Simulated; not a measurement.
GaP (I-4m2), PBE with spin-orbit coupling, rigid bands: Condition of this run: uniaxial stress along [001] of -1.4 GPa (compression positive) (the target of the relaxation). band gap 1.48 eV, N_c = 2.66e19 cm⁻³ and N_v = 1.18e19 cm⁻³ at 300 K, conductivity masses along z (a = (0.00, 2.71, 2.76) Å; b = (2.71, 0.00, 2.76) Å; c = (2.71, 2.71, 0.00) Å) of 0.253 mₑ (electrons) and 0.510 mₑ (holes). Take k_BT = 0.02585 eV.

Question: A film of it is 8 nm thick, with its normal along the direction named. Estimate the confinement energies in an infinite well.

Answer: ħ²π²/(2m t²) = 0.376 eV·nm²/(m/mₑ × t²) gives 23.2 meV for electrons and 11.5 meV for holes, so the gap would widen to about 1.51 eV. Finite barriers and nonparabolic bands lower this, and with several valleys or bands the heaviest mass along the normal sets the lowest level, not this average.

Question: Find the intrinsic carrier density and the intrinsic Fermi level.

Answer: n_i = √(N_c N_v) exp(−E_g/2k_BT) = 1.77e19 × exp(−28.62) = 6.6e6 cm⁻³. The level lies (k_BT/2) ln(N_v/N_c) = -11 meV from mid-gap (positive towards the conduction band). Each 0.1 eV added to the gap lowers n_i by a factor of 6.9.

Question: What built-in voltage has an abrupt junction with N_A = 1e17 and N_D = 1e17 cm⁻³, all dopants ionised?

Answer: V_bi = E_g/e − (k_BT/e) ln(N_c N_v/(N_A N_D)) = 1.48 − 0.02585 × 10.35 = 1.21 V. It follows the computed gap one for one.

Rigid, parabolic bands with the computed gap; masses take one relaxation time for all states. Geometry: cell and atoms relaxed with PBEsol.
